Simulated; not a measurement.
A 70-atom cell of Ta vacancy + N vacancy in epsilon TaN, charge 0, off equilibrium (a step of a relaxation). Computed with PBE, PAW (plane waves to 420 eV). 4×4×4 Γ-centred k-points, no spin polarisation. The relaxation began from host sites. No random moves were made; this vacancy pair leaves the cell without symmetry (P1), so none constrains the relaxation.

```
70
Lattice="10.455 0.000 0.000 -5.227 9.054 0.000 0.000 0.000 8.764" Properties=species:S:1:pos:R:3 pbc="T T T"
Ta    -0.023     0.047    -0.001
Ta     2.567     1.557     1.458
N      2.025     0.001     0.015
N      1.569     2.691    -0.050
Ta    -0.027     0.055     2.908
Ta    -0.005     3.023     4.290
Ta     2.625     1.506     4.384
N     -1.086     1.773     2.954
N      2.030     0.014     2.910
N      1.631     2.716     2.967
Ta    -0.024     0.034     5.854
Ta     0.002     3.038     7.345
Ta     2.613     1.501     7.299
N     -1.029     1.817     5.814
N      2.030    -0.004     5.842
N      1.571     2.744     5.834
Ta    -2.560     4.511    -0.001
Ta    -2.624     7.539     1.461
Ta    -0.027     5.972     1.456
N     -3.628     6.282    -0.004
N     -0.543     4.558    -0.047
N     -1.027     7.283     0.005
Ta    -2.576     4.526     2.926
Ta    -2.622     7.552     4.378
Ta    -0.006     6.053     4.382
N     -3.634     6.292     2.926
N     -0.562     4.587     2.965
N     -1.030     7.286     2.912
Ta    -2.605     4.527     5.841
Ta    -2.622     7.547     7.306
Ta    -0.007     6.046     7.298
N     -3.638     6.299     5.844
N     -0.557     4.527     5.830
N     -1.038     7.294     5.843
Ta     5.242     0.000     0.002
Ta     5.237     3.022     1.462
Ta     7.882     1.497     1.486
N      4.203     1.771     0.004
N      7.304     0.006     0.005
N      6.856     2.730     0.018
Ta     5.226     0.003     2.915
Ta     5.234     3.020     4.383
Ta     7.835     1.501     4.383
N      4.207     1.779     2.914
N      7.271    -0.009     2.920
N      6.829     2.762     2.926
Ta     5.235     0.002     5.844
Ta     5.245     3.016     7.313
Ta     7.863     1.505     7.302
N      4.218     1.779     5.848
N      7.284    -0.012     5.845
N      6.818     2.759     5.848
Ta     2.575     4.472     0.001
Ta     2.623     7.539     1.462
Ta     5.230     6.032     1.464
N      1.588     6.282     0.009
N      4.642     4.522    -0.003
N      4.229     7.297    -0.004
Ta     2.593     4.487     2.925
Ta     2.614     7.534     4.379
Ta     5.226     6.038     4.383
N      1.584     6.280     2.909
N      4.650     4.526     2.928
N      4.212     7.298     2.927
Ta     2.608     4.511     5.847
Ta     2.623     7.543     7.307
Ta     5.230     6.031     7.304
N      1.598     6.297     5.845
N      4.661     4.525     5.848
N      4.209     7.287     5.843
```

Q: Which atoms (counted from 1) feel the largest forces, and how much energy is still released from this step to the end of the relaxation?

A: 
| atom | Fx | Fy | Fz | size (eV/Å) |
|---|---|---|---|---|
| Ta5 | 0.14 | -0.18 | -0.16 | 0.28 |
| Ta53 | 0.10 | 0.19 | 0.03 | 0.22 |
| N14 | -0.08 | -0.19 | 0.00 | 0.21 |
| Ta11 | 0.04 | -0.03 | 0.19 | 0.20 |
| N33 | -0.09 | 0.15 | 0.04 | 0.18 |
| Ta59 | 0.06 | 0.16 | -0.05 | 0.18 |
| N16 | 0.17 | 0.02 | 0.03 | 0.17 |
| Ta1 | -0.11 | 0.09 | -0.09 | 0.17 |
| N10 | -0.14 | -0.07 | 0.01 | 0.16 |
| N4 | -0.10 | -0.10 | -0.05 | 0.15 |
| N27 | 0.12 | -0.09 | -0.01 | 0.15 |
| N8 | 0.01 | 0.13 | 0.06 | 0.14 |
| Ta49 | 0.06 | -0.01 | 0.12 | 0.14 |
| Ta23 | -0.13 | -0.02 | -0.04 | 0.13 |
| Ta43 | 0.10 | 0.07 | 0.05 | 0.13 |
| Ta12 | 0.10 | -0.05 | 0.08 | 0.13 |
| Ta19 | 0.10 | -0.06 | -0.05 | 0.13 |
| Ta2 | -0.12 | -0.03 | -0.05 | 0.13 |
| N3 | -0.12 | -0.02 | -0.01 | 0.12 |
| N58 | 0.06 | 0.10 | -0.02 | 0.12 |
| Ta18 | 0.02 | 0.06 | -0.09 | 0.11 |
| Ta17 | -0.09 | -0.05 | 0.02 | 0.10 |
| N28 | -0.04 | 0.08 | 0.04 | 0.10 |
| Ta67 | 0.01 | 0.01 | 0.10 | 0.10 |
| Ta37 | 0.01 | 0.01 | -0.09 | 0.09 |
| Ta55 | 0.00 | 0.01 | -0.09 | 0.09 |
| Ta7 | -0.09 | 0.01 | 0.00 | 0.09 |
| N44 | 0.07 | -0.01 | 0.03 | 0.08 |
| Ta6 | -0.03 | -0.03 | -0.07 | 0.08 |
| Ta54 | -0.07 | -0.03 | -0.02 | 0.08 |
| Ta25 | 0.02 | -0.07 | 0.00 | 0.08 |
| N38 | 0.07 | 0.00 | -0.03 | 0.08 |
| Ta13 | -0.07 | 0.01 | 0.02 | 0.07 |
| N39 | 0.05 | -0.04 | -0.03 | 0.07 |
| N46 | -0.07 | 0.01 | 0.01 | 0.07 |
| Ta29 | 0.07 | -0.02 | 0.01 | 0.07 |
| Ta35 | -0.07 | -0.01 | -0.02 | 0.07 |
| N52 | -0.05 | 0.04 | 0.03 | 0.07 |
| N21 | 0.06 | -0.03 | -0.01 | 0.06 |
| N57 | 0.05 | -0.04 | -0.02 | 0.06 |
| N45 | -0.03 | 0.00 | -0.05 | 0.06 |
| N22 | 0.01 | 0.05 | -0.03 | 0.06 |
| Ta36 | -0.04 | -0.04 | -0.01 | 0.06 |
| Ta66 | 0.01 | 0.06 | -0.01 | 0.06 |
| N40 | 0.04 | -0.05 | -0.01 | 0.06 |
| Ta65 | -0.03 | -0.04 | 0.01 | 0.05 |
| Ta60 | 0.03 | -0.02 | 0.04 | 0.05 |
| N64 | -0.04 | -0.03 | 0.01 | 0.05 |
| Ta48 | -0.05 | 0.00 | -0.02 | 0.05 |
| Ta30 | -0.02 | -0.01 | 0.05 | 0.05 |
| N68 | 0.05 | 0.01 | -0.01 | 0.05 |
| N50 | 0.04 | -0.02 | -0.01 | 0.05 |
| Ta31 | 0.03 | -0.01 | 0.03 | 0.05 |
| N56 | 0.04 | 0.00 | 0.02 | 0.04 |
| N69 | -0.03 | 0.03 | 0.01 | 0.04 |
| Ta61 | -0.02 | 0.04 | 0.00 | 0.04 |
| N9 | 0.04 | -0.02 | 0.01 | 0.04 |
| N62 | 0.03 | 0.03 | 0.01 | 0.04 |
| N34 | -0.01 | 0.04 | -0.01 | 0.04 |
| N26 | -0.03 | 0.03 | -0.02 | 0.04 |
| N32 | 0.01 | -0.03 | 0.02 | 0.04 |
| Ta24 | 0.00 | 0.02 | 0.03 | 0.03 |
| N63 | 0.02 | 0.02 | 0.01 | 0.03 |
| Ta47 | -0.01 | 0.01 | 0.02 | 0.03 |
| Ta41 | -0.02 | -0.02 | 0.00 | 0.03 |
| Ta42 | 0.00 | 0.01 | 0.02 | 0.02 |
| N51 | -0.01 | -0.01 | 0.02 | 0.02 |
| N15 | 0.00 | -0.02 | 0.01 | 0.02 |
| N20 | 0.00 | 0.02 | 0.00 | 0.02 |
| N70 | 0.00 | 0.01 | -0.01 | 0.01 |
From this step to the end, relaxation lowers the energy by a further 0.019 eV; the whole relaxation from host sites releases 0.74 eV.
